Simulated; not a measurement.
A periodic cell of Si (diamond structure) whose third vector is tilted, so that it holds one planar fault; atoms relaxed along the normal.

```xyz
12
Lattice="3.8679 0.0000 0.0000 0.0000 3.8679 0.0000 1.6116 0.0000 16.4100" Properties=species:S:1:pos:R:3 pbc="T T T"
Si     0.0000     0.0000    15.9521
Si     0.0000     1.9339     0.4579
Si     1.9339     1.9339     1.9801
Si     1.9339     0.0000     3.3861
Si     0.0000     0.0000     4.7608
Si     0.0000     1.9339     6.1395
Si     1.9339     1.9339     7.5159
Si     1.9339     0.0000     8.8941
Si     0.0000     0.0000    10.2705
Si     0.0000     1.9339    11.6492
Si     1.9339     1.9339    13.0239
Si     1.9339     0.0000    14.4299
```

k-points: Γ-centred 7×7×2 mesh; occupations: Fermi-Dirac, 0.050 eV; spin polarisation not allowed. No spin-orbit coupling.

By how much is the crystal slipped, and what fault energy does PBE give against the unslipped cell?

On the {100} plane the upper crystal moved by 5/12 of 1/2<110>, a shift of (1.61, 0.00) Å; the fault energy is 2260 mJ/m² at the held height of the stack.
